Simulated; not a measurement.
# HgTe: pressure series

Start from HgTe in the zinc blende structure (space group F-43m, No. 216; a = 6.5734 Å).

Cell and atoms are relaxed at each pressure.

The values are results of r2SCAN/PAW, spin-orbit coupling left out, earlier PAW set, not measurements.

Task: Only one of these has a band gap. Which?
A. pressure −1 GPa
B. pressure 30 GPa
C. pressure 0.9 GPa
D. pressure 2.1 GPa
E. pressure 4.5 GPa

Result: B, pressure 30 GPa. Computed: pressure 0.9 GPa: zero; pressure 2.1 GPa: zero; pressure 4.5 GPa: zero; pressure −1 GPa: zero; pressure 30 GPa: 0.37 eV

Spin-orbit coupling, missing from the scalar runs, can matter with Hg and Te. Load acts through the strain it causes; cell and atoms are relaxed under it. Whether these cells are dynamically stable was not tested. Tetrahedral semiconductors of this kind turn to denser phases somewhere between about 1 and 50 GPa; those were not computed, and HgTe leaves zinc blende well below 30 GPa, so the cell with the gap is hypothetical. The final runs are not spin-polarised. The zero gap near ambient pressure is a property of the material: zinc blende HgTe is a semimetal with inverted bands.
